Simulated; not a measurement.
For MoN2 (model structure, started from the MoS2 type, R3m, No. 160, 3 atoms in the cell), LDA (PAW) gives:

- lattice constant a = 3.056 Å
- c axis length = 11.261 Å
- cohesive energy = 6.46 eV/atom

Q: What does PBE-D3(BJ) (PAW) give for the same quantities?

A: 
- lattice constant a: 3.077 Å (goes up by 0.7 %)
- lattice parameter c: 11.529 Å (rises by 2.4 %)
- cohesive energy: 5.45 eV/atom (decreases by 1.01 eV/atom)

Changes are worked out from the printed values.

Unless a cell is named, each level is at its own relaxed cell (LDA 10.12, PBE-D3(BJ) 10.51 Å³/atom).

The program's density-functional and Hartree–Fock values are scalar-relativistic unless marked +SOC, with PAW data made under PBE.

A model structure was made by putting elements into a prototype or built by hand; it is no filed structure, need not be a known phase, and can be a saddle point held by its symmetry.
